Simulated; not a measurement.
Input:

```
CoFe
1.0
    2.83903     0.00000     0.00000
    0.00000     2.83903     0.00000
    0.00000     0.00000     2.83903
Fe Co
1 1
Direct
  0.00000   0.00000   0.00000
  0.50000   0.50000   0.50000
```

Space group of this cell: Pm-3m, CsCl type. The cell is taken as given; by PBEsol its mean pressure is -8.2 GPa.

Signs of the converged moments (0: under 0.4 μB), in the order of the atoms: + +.

All runs by the program, plane waves and PAW, couplings at constrained moments in the imposed ferromagnetic order; the base is PBEsol.

J is given for unit vectors with both (i,j) and (j,i) in the sum; positive is ferromagnetic.

| run | moment of Fe1 (μB, in a sphere of 0.41 times the shortest bond) | J to Co2 at 2.46 Å in the base (meV) | mean-field T (K) | Tyablikov T (K) |
|---|---|---|---|---|
| base | 2.77 | 40.0 | 2400 | 1700 |
| LDA in place of PBEsol | ? | ? | ? | ? |
| PBE in place of PBEsol | ? | ? | ? | 1700 |
| lattice scaled by 0.98 | 2.68 | 41.8 | 2400 | 1700 |
| lattice scaled by 1.02 | 2.85 | 37.7 | 2300 | 1700 |

Problem. Complete the blanks.

Solution. 
- LDA in place of PBEsol, moment of Fe1 (μB, in a sphere of 0.41 times the shortest bond): 2.70
- LDA in place of PBEsol, J to Co2 at 2.46 Å in the base (meV): 38.3
- LDA in place of PBEsol, mean-field T (K): 2200
- LDA in place of PBEsol, Tyablikov T (K): 1600
- PBE in place of PBEsol, moment of Fe1 (μB, in a sphere of 0.41 times the shortest bond): 2.79
- PBE in place of PBEsol, J to Co2 at 2.46 Å in the base (meV): 40.3
- PBE in place of PBEsol, mean-field T (K): 2500
